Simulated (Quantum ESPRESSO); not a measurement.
Worked example: self-consistent single point of ZnGa2O4 (Fd-3m, 14 atoms in the cell) in Quantum ESPRESSO

Computed with LDA (PW92), PseudoDojo standard norm-conserving (LDA) pseudopotentials (plane waves; Quantum ESPRESSO).

The input file:

```fortran
&control
   calculation = 'scf'
   prefix = 'scf'
   outdir = './out'
   pseudo_dir = './'
   tprnfor = .true.
   tstress = .true.
/
&system
   ibrav = 0
   nat = 14
   ntyp = 3
   ecutwfc = 85
   occupations = 'smearing'
   smearing = 'gaussian'
   degauss = 0.00147
/
&electrons
   conv_thr = 1.0d-10
   mixing_beta = 0.3
/
ATOMIC_SPECIES
Zn    65.3800  Zn.upf
Ga    69.7230  Ga.upf
O     15.9990  O.upf
CELL_PARAMETERS angstrom
   0.0000000000     4.2546140000     4.2546140000
   4.2546140000     0.0000000000     4.2546140000
   4.2546140000     4.2546140000     0.0000000000
ATOMIC_POSITIONS crystal
Zn    0.5000000000    0.5000000000    0.5000000000
Zn    0.7500000000    0.7500000000    0.7500000000
Ga    0.1250000000    0.1250000000    0.6250000000
Ga    0.1250000000    0.6250000000    0.1250000000
Ga    0.1250000000    0.1250000000    0.1250000000
Ga    0.6250000000    0.1250000000    0.1250000000
O     0.8865100000    0.3404700000    0.8865100000
O     0.3634900000    0.3634900000    0.3634900000
O     0.3404700000    0.8865100000    0.8865100000
O     0.3634900000    0.3634900000    0.9095300000
O     0.8865100000    0.8865100000    0.3404700000
O     0.9095300000    0.3634900000    0.3634900000
O     0.8865100000    0.8865100000    0.8865100000
O     0.3634900000    0.9095300000    0.3634900000
K_POINTS automatic
6 6 6  0 0 0
```

The program printed (abridged):

```
     Message from routine setup:
     using ibrav=0 with symmetry is DISCOURAGED, use correct ibrav instead
     G-vector sticks info
     --------------------
     sticks:   dense  smooth     PW     G-vecs:    dense   smooth      PW
     Sum        3037    3037    847               110011   110011   16145

     bravais-lattice index     =            0
     lattice parameter (alat)  =      11.3704  a.u.
     unit-cell volume          =    1039.4583 (a.u.)^3
     number of atoms/cell      =           14
     number of atomic types    =            3
     number of electrons       =       140.00
     number of Kohn-Sham states=           84
     kinetic-energy cutoff     =      85.0000  Ry
     charge density cutoff     =     340.0000  Ry
     scf convergence threshold =      1.0E-10
     mixing beta               =       0.3000
     number of iterations used =            8  plain     mixing
     Exchange-correlation= SLA  PW   NOGX NOGC
                           (   1   4   0   0   0   0   0)

     crystal axes: (cart. coord. in units of alat)
               a(1) = (   0.000000   0.707107   0.707107 )
               a(2) = (   0.707107   0.000000   0.707107 )
               a(3) = (   0.707107   0.707107   0.000000 )

     reciprocal axes: (cart. coord. in units 2 pi/alat)
               b(1) = ( -0.707107  0.707107  0.707107 )
               b(2) = (  0.707107 -0.707107  0.707107 )
               b(3) = (  0.707107  0.707107 -0.707107 )

     ./Zn.upf
     Pseudo is Norm-conserving + core correction, Zval = 20.0
     Using radial grid of 1296 points,  6 beta functions with:

     ./Ga.upf
     Pseudo is Norm-conserving + core correction, Zval = 13.0
     Using radial grid of 1858 points,  6 beta functions with:

     ./O.upf
     Pseudo is Norm-conserving + core correction, Zval =  6.0
     Using radial grid of  926 points,  5 beta functions with:

     atomic species   valence    mass     pseudopotential
   [... lines left out ...]
         6        Ga     tau(   6) = (   0.1767767   0.5303301   0.5303301  )
         7        O      tau(   7) = (   0.8676059   1.2537145   0.8676059  )
         8        O      tau(   8) = (   0.5140525   0.5140525   0.5140525  )
         9        O      tau(   9) = (   1.2537145   0.8676059   0.8676059  )
        10        O      tau(  10) = (   0.9001611   0.9001611   0.5140525  )
        11        O      tau(  11) = (   0.8676059   0.8676059   1.2537145  )
        12        O      tau(  12) = (   0.5140525   0.9001611   0.9001611  )
        13        O      tau(  13) = (   1.2537145   1.2537145   1.2537145  )
        14        O      tau(  14) = (   0.9001611   0.5140525   0.9001611  )

     number of k points=    16  Gaussian smearing, width (Ry)=  0.0015
                       cart. coord. in units 2pi/alat
        k(    1) = (   0.0000000   0.0000000   0.0000000), wk =   0.0092593
        k(    2) = (   0.1178511   0.1178511  -0.1178511), wk =   0.0740741
        k(    3) = (   0.2357023   0.2357023  -0.2357023), wk =   0.0740741
   [... 13 lines left out ...]

     Dense  grid:   110011 G-vectors     FFT dimensions: (  72,  72,  72)

     Initial potential from superposition of free atoms

     starting charge     139.9915, renormalised to     140.0000
     Self-consistent Calculation

     iteration #  1     ecut=    85.00 Ry     beta= 0.30
     Davidson diagonalization with overlap
     ethr =  1.00E-02,  avg # of iterations =  6.2

     total energy              =   -1710.93322455 Ry
     estimated scf accuracy    <       2.78985968 Ry

     iteration #  2     ecut=    85.00 Ry     beta= 0.30
     Davidson diagonalization with overlap
     ethr =  1.99E-03,  avg # of iterations =  2.4

     total energy              =   -1711.33704041 Ry
     estimated scf accuracy    <       0.12298232 Ry

     iteration #  3     ecut=    85.00 Ry     beta= 0.30
     Davidson diagonalization with overlap
     ethr =  8.78E-05,  avg # of iterations =  8.1

     total energy              =   -1711.33516680 Ry
     estimated scf accuracy    <       0.03793095 Ry

   [... 9 blocks of this kind left out ...]

     iteration # 13     ecut=    85.00 Ry     beta= 0.30
     Davidson diagonalization with overlap
     ethr =  2.40E-13,  avg # of iterations =  4.0

     total energy              =   -1711.33706261 Ry
     estimated scf accuracy    <          1.2E-10 Ry

     iteration # 14     ecut=    85.00 Ry     beta= 0.30
     Davidson diagonalization with overlap
     ethr =  1.00E-13,  avg # of iterations =  2.0
     End of self-consistent calculation

          k = 0.0000 0.0000 0.0000 ( 13803 PWs)   bands (ev):

  -113.7979-113.7979 -68.4290 -68.4290 -68.4290 -68.4289 -68.4289 -68.4289
    -9.6876  -8.2940  -8.2031  -8.2031  -8.2031  -7.9141  -7.9141  -7.9141
    -4.5228  -4.4859  -4.4859  -4.3305  -4.3305  -4.3305  -4.3253  -4.3253
    -4.3253  -4.2270  -4.2270  -4.1923  -4.1923  -4.1923  -4.0989  -4.0989
    -4.0989  -3.4818  -3.4818  -3.4818   2.3635   2.4238   2.4238   2.4238
     2.8188   3.1090   3.1090   3.8751   3.8751   3.8751   3.9604   3.9604
     3.9604   4.2354   4.2354   4.9770   4.9770   6.0951   6.0951   6.0951
     6.4489   6.4489   6.4489   7.9783   7.9783   7.9783   7.9919   7.9919
     8.0400   8.0400   8.0400   8.0864   8.0864   8.0864  10.3965  13.8310
    13.8310  13.8310  14.2178  15.4584  15.4584  15.4584  16.1208  18.1523
    18.1523  18.1523  20.4390  20.5451

          k = 0.1179 0.1179-0.1179 ( 13758 PWs)   bands (ev):

  -113.7979-113.7979 -68.4290 -68.4290 -68.4290 -68.4289 -68.4289 -68.4289
    -9.6174  -8.3709  -8.1958  -8.1958  -8.1951  -7.9559  -7.9269  -7.9269
    -4.5036  -4.4671  -4.4671  -4.3258  -4.3255  -4.3221  -4.3221  -4.2988
    -4.2988  -4.2193  -4.2193  -4.2081  -4.1930  -4.1930  -4.1110  -4.1110
    -4.0990  -3.5440  -3.5440  -3.4850   2.4455   2.4665   2.4665   2.5390
     2.8492   3.2417   3.2417   3.8836   3.8836   3.9565   3.9744   3.9744
     4.1167   4.2198   4.2198   4.9820   4.9820   5.8629   6.0523   6.0523
     6.3796   6.3796   6.4989   7.4587   7.7082   7.7804   7.7804   7.8670
     7.8670   7.9737   7.9985   7.9985   8.1552   8.1552  11.0268  14.0415
    14.0896  14.0896  14.4351  15.2361  15.7823  15.7823  16.4157  18.0408
    18.0408  18.2271  20.1853  20.1853

   [... 14 blocks of this kind left out ...]

     the Fermi energy is    10.2183 ev

!    total energy              =   -1711.33706261 Ry
     estimated scf accuracy    <          1.5E-11 Ry
     smearing contrib. (-TS)   =      -0.00000000 Ry
     internal energy E=F+TS    =   -1711.33706261 Ry

     The total energy is F=E-TS. E is the sum of the following terms:
   [... lines left out ...]
     atom    2 type  1   force =    -0.00000000    0.00000000    0.00000000
     atom    3 type  2   force =     0.00000000    0.00000000   -0.00000000
     atom    4 type  2   force =     0.00000000   -0.00000000    0.00000000
     atom    5 type  2   force =    -0.00000000    0.00000000   -0.00000000
     atom    6 type  2   force =    -0.00000000    0.00000000    0.00000000
     atom    7 type  3   force =    -0.00682475    0.00682475   -0.00682475
     atom    8 type  3   force =    -0.00682475   -0.00682475   -0.00682475
     atom    9 type  3   force =     0.00682475   -0.00682475   -0.00682475
     atom   10 type  3   force =     0.00682475    0.00682475   -0.00682475
     atom   11 type  3   force =    -0.00682475   -0.00682475    0.00682475
     atom   12 type  3   force =    -0.00682475    0.00682475    0.00682475
     atom   13 type  3   force =     0.00682475    0.00682475    0.00682475
     atom   14 type  3   force =     0.00682475   -0.00682475    0.00682475

     Total force =     0.033434     Total SCF correction =     0.000002

          total   stress  (Ry/bohr**3)                   (kbar)     P=     -165.40
  -0.00112437   0.00000000   0.00000000         -165.40        0.00        0.00
   0.00000000  -0.00112437  -0.00000000            0.00     -165.40       -0.00
   0.00000000   0.00000000  -0.00112437            0.00        0.00     -165.40

   JOB DONE.
```

The run converged in 14 iterations.

The starting cell comes from a database of computed structures (which also holds hypothetical and non-ambient phases and stackings), without a prior relaxation at this level. Its lattice was rescaled by a random factor within 2.5 % of one. With a pressure of about -17 GPa the cell is away from its equilibrium volume at this level.

Cost on one core of a shared machine: roughly 8 min.
